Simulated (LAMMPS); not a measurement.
Atomistic model of a symmetric tilt boundary about [001] in Ni (fcc), boundary plane (720) of one grain on (7-20) of the other.

Level of theory: classical force field (static), pair style eam/alloy, file CuNi.eam.alloy; code LAMMPS.

```yaml
boundary energy (lowest found): 1.23 J/m²
excess_volume: 0.35 Å
"Σ": 53
rotation_about_the_axis: 31.89 °
disorientation (full cubic symmetry): 31.89 °
largest_excess_energy_of_an_atom: 0.32 eV
lattice constant at 0 K: 3.520 Å
cost: roughly 11 core-minutes
```

Potential: file CuNi.eam.alloy of the LAMMPS distribution; its header cites Onat and Durukanoglu, J Phys Cond Matt, 26, 035404 (2014).
